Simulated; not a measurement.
## Al3Sc: energy against volume

Al3Sc (L1_2, Pm-3m, 17.314 Å³/atom at rest, cube axes along x, y and z) under an equal strain ε along all three axes. PBE in a plane-wave DFT program (PAW, default set), 420 eV, 14×14×14 Γ-centred mesh, Fermi-Dirac smearing 0.10 eV; ions are relaxed within the symmetry of each cell.

Here V stands for volume and E for E less E0.

| volume (Å³/atom) | E less E0 (meV/atom) | pressure (GPa) |
|---|---|---|
| 16.396 | 14.04 | 5.26 |
| 16.699 | 6.04 | 3.37 |
| 17.005 | 1.42 | 1.62 |
| 17.314 | 0.00 | 0.00 |
| 17.628 | 1.61 | -1.49 |
| 17.945 | 6.09 | -2.87 |
| 18.266 | 13.26 | -4.13 |
| 18.920 | ? | ? |

Problem. Using the third-order Birch-Murnaghan form, a cubic in V^(-2/3), estimate the missing E at V = 18.920 from the other rows, showing the fit.

Solution. With u = V^(-2/3) - 0.149, the rows have u = 0.005944, 0.004064, 0.002222, 0.000418, -0.001362, -0.003106, -0.004820. Least squares gives E = 0.114 - 458.8·u + 471079·u² + 55433·u³. Residuals (row less fit): -0.002, 0.006, -0.001, -0.005, -0.003, 0.008, -0.004; standard error 0.007 (degrees of freedom: 3). Its minimum lies at u = 0.000487, so V0 = (0.149487)^(-3/2) = 17.30. There d²E/du² = 942300 and d³E/du³ = 332600, so B0 = (4/9) × 17.30^(-7/3) × 942300 × 0.160218 = 86.7 GPa (the last factor turns the table's units into GPa). At the withheld row, u = -0.008162, so E = 0.114 - 458.8 × (-0.008162) + 471079 × (-0.008162)² + 55433 × (-0.008162)³ = 35.211 meV/atom. The calculation gives 35.09 meV/atom, 0.121 meV/atom below the prediction (0.3 % of the range of E in the table). The row lies outside the fitted rows, so this is an extrapolation. From the scatter of the fitted rows alone, a prediction at this place has a standard error of 0.043 meV/atom, so the miss is 2.8 times that.

In a metal these values are sensitive to mesh and smearing; energies are taken to zero smearing, stresses follow the free energy. Other structures, which can take over under pressure, weren't tried. Rows are the converged runs of the series near zero and its far end; series whose fitted rows scatter by over a few per cent of the range, as at a crossing or softening among them, aren't shown in this form.
